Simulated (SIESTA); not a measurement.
**A short convergence ladder for Br (Cmce, 4 atoms in the cell)**

```xyz
4
Lattice="2.2333 -3.3250 0.0000 2.2333 3.3250 0.0000 0.0000 0.0000 8.6938" Properties=species:S:1:pos:R:3 pbc="T T T"
Br     3.8457     0.0000     7.7288
Br     2.8541     0.0000     3.3819
Br     1.6124     0.0000     5.3119
Br     0.6209     0.0000     0.9650
```

Base method: GGA PBE, numerical atomic orbitals DZP, PseudoDojo PBE standard norm-conserving potentials (rewritten from UPF to PSML) run with SIESTA.

Base settings: XC.functional = GGA; XC.authors = PBE; potentials = PseudoDojo PBE standard; PAO.BasisSize = DZP; PAO.EnergyShift = 0.005 Ry; MeshCutoff = 400 Ry; kgrid.MonkhorstPack = 6 6 2; OccupationFunction = FD; ElectronicTemperature = 0.02 eV; MaxSCFIterations = 150.

Core times come from one kind of shared machine, to one figure; runs under 30 s give none.

**The force threshold of a relaxation**

On Br (Cm, 4 atoms in the cell): one atom moved by 0.15 angstrom.

In this ladder: MD.TypeOfRun = CG; MD.Steps = 40.

The mesh stays at the base's, so the ladder's end is converged at best in this setting alone.

Only quantities that move along the ladder and can be compared are tabulated.

```tsv
MD.MaxForceTol	free energy less the last step's (meV/atom)	largest force left (eV/Å)	relaxation steps	core time / last (rough)
0.2 eV/Ang	0.61	0.0949	10	0.7
0.1 eV/Ang	0.61	0.0949	10	0.6
0.05 eV/Ang	0.05	0.0492	13	0.7
0.03 eV/Ang	0.01	0.0099	16	1
0.02 eV/Ang	0.01	0.0099	16	1.0
0.01 eV/Ang	0.01	0.0099	16	1
0.005 eV/Ang	0.00	0.0041	19	1
0.002 eV/Ang	0.00	0.0017	23	1
```

Coarsest MD.MaxForceTol that holds the largest force left within 0.005 eV/Å of the last step, with all finer ones: 0.005 eV/Ang; the step before is off by 0.0082 eV/Å.

Coarsest MD.MaxForceTol that holds the free energy within 0.2 meV/atom of the last step, with all finer ones: 0.05 eV/Ang; the step before is off by 0.61 meV/atom.

Two neighbours can agree and both be off: 0.2 eV/Ang and 0.1 eV/Ang differ by 0.00 meV/atom in the free energy, yet lie about 0.61 meV/atom from the last step.

On the base run: the starting cell has typed, rounded lattice constants, without a prior relaxation at this level. Its lattice was rescaled by up to half a per cent. Values carry the incompleteness of an atom-centred basis. In the base run, forces exceed 1 eV/Å.

Left out of this page: 1 run of the series failed or unconverged.
